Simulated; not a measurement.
The reference is NbN in the rock salt structure (space group Fm-3m, No. 225; a = 4.4213 Å).

The other end (x = 1) is YN in the rock salt structure (space group Fm-3m, No. 225): 14.76 Å³/atom, gap 0.21 eV.

Computed with PBE, PAW, 420 eV (no spin-orbit coupling).

Base values:

| Quantity | Value |
|---|---|
| Volume per atom | 10.80 Å³ |

The change: Y replaces 33.3 % of the Nb, ordered in a cell of 6 atoms (starting symmetry Immm) and fully relaxed.

Starting cell:

```
CELL_PARAMETERS angstrom
      0.00000    -2.29714    -2.29714
     -4.59427     0.00000     0.00000
      2.29714     4.59427    -2.29714
ATOMIC_POSITIONS crystal
  N  0.00000 0.00000 0.00000
  N  0.33333 0.33333 0.66667
  N  0.66667 0.66667 0.33333
  Nb 0.00000 0.50000 0.00000
  Y  0.33333 0.83333 0.66667
  Nb 0.66667 0.16667 0.33333
```

### Question
How does this affect the mixing energy?

### Answer
The mixing energy comes out as +0.03 eV/atom (to 0.01 eV only: unlike meshes or grids).

### Question
What happens to the mean first-shell distances?

### Answer
The mean first-shell distances is Nb–N 2.264 Å (end compound 2.211 Å), Y–N 2.314 Å (end compound 2.453 Å).

### Question
What happens to the volume per atom?

### Answer
The volume per atom grows by 1.05 Å³ to 11.85 Å³.

Each cell is one ordered arrangement of few atoms, which overstates ordering effects compared with a random alloy. No phonon test of stability was made. The final runs are not spin-polarised. The zero or small gap of YN can change with the level of theory.
